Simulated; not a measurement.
Take RbCl in the rock salt structure (space group Fm-3m, No. 225; a = 6.698 Å) as the base.

(Cell as relaxed with PBE.)

Levels (PAW): PBE (420 eV, no spin-orbit coupling); r2SCAN (500 eV, spin-orbit coupling left out).

Each level relaxes its own structure.

```tsv
base	PBE	r2SCAN
volume per atom	37.56 Å³	36.16 Å³
lattice parameter a	669.8 pm	661.4 pm
band gap	4.84 eV	5.55 eV
```

One thing is altered: a hydrostatic pressure of 15 GPa.

```json
[
 {"quantity": "valley order (the lowest conduction-band minima on the path, energy above the VBM, named in the base's zone)", "PBE": "X along ⟨100⟩ 5.61 eV; Γ 6.30 eV", "r2SCAN": "[?]"},
 {"quantity": "electron mass", "PBE": "1.2 mₑ along k, 0.42 mₑ across (at X)", "r2SCAN": "[?]"},
 {"quantity": "lattice parameter a", "PBE": "587.4 pm", "r2SCAN": "[?]"}
]
```

**Question.** What does r2SCAN give?

**Answer.** 
- valley order (the lowest conduction-band minima on the path, energy above the VBM, named in the base's zone), r2SCAN: X along ⟨100⟩ 6.03 eV; Γ 6.96 eV
- electron mass, r2SCAN: 1.1 mₑ along k, 0.41 mₑ across (at X)
- lattice parameter a, r2SCAN: 586.6 pm

Both order the valleys alike; PBE's lattice parameter a lies 0.8 pm above r2SCAN's (0.1 %). Neither level is exact; r2SCAN is the comparison here, not a measurement.

Load acts through the strain it causes; cell and atoms are relaxed under it. Effective masses come from finite differences of ±0.01 Å⁻¹. Along k means along the line from Γ to the band edge. No phonon test of stability was made. Competing high-pressure phases were not computed.
